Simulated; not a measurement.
System: WS2, a film of four layers with vacuum between its periodic images (P-3m1, No. 164, 12 atoms in the cell; start mp-1028441; a measured phase of this formula has another space group). Method: r²SCAN (plane waves, PAW).

Numerical settings: plane-wave cutoff 560 eV, 12×12×1 k mesh (along the axes of the cell as run), Fermi–Dirac smearing 0.01 eV, no spin polarisation, scalar-relativistic PAW data made under PBE.

Cell (relaxed at this level):

```yaml
crystal:
  lattice:
    - [3.18168, 0.00000, 0.00000]
    - [-1.59084, 2.75541, 0.00000]
    - [0.00000, 0.00000, 35.31648]
  atoms:
    - { symbol: W, position: [0.66667, 0.33333, 0.40752] }
    - { symbol: W, position: [0.33333, 0.66667, 0.59248] }
    - { symbol: W, position: [0.66667, 0.33333, 0.77753] }
    - { symbol: W, position: [0.33333, 0.66667, 0.22247] }
    - { symbol: S, position: [0.66667, 0.33333, 0.17832] }
    - { symbol: S, position: [0.33333, 0.66667, 0.82168] }
    - { symbol: S, position: [0.66667, 0.33333, 0.54833] }
    - { symbol: S, position: [0.33333, 0.66667, 0.45167] }
    - { symbol: S, position: [0.33333, 0.66667, 0.36336] }
    - { symbol: S, position: [0.66667, 0.33333, 0.63664] }
    - { symbol: S, position: [0.33333, 0.66667, 0.73337] }
    - { symbol: S, position: [0.66667, 0.33333, 0.26663] }
```

Estimate the band gap and Γ–Γ gap that the calculation returns.


- band gap: 1.44 eV (on the SCF k mesh)
- Γ–Γ gap: 2.61 eV

Note: the relaxation could not lower the start's symmetry, so the cell can be a saddle point above a distorted one; the level has no dispersion term, so the spacing of the four layers can rest on weak binding, and the cell's length along c is mostly set by the vacuum of the start.

Spin–orbit coupling is not included.

A start named mp-… is a Materials Project structure, which need not be a measured phase.

The program is a first-principles code.
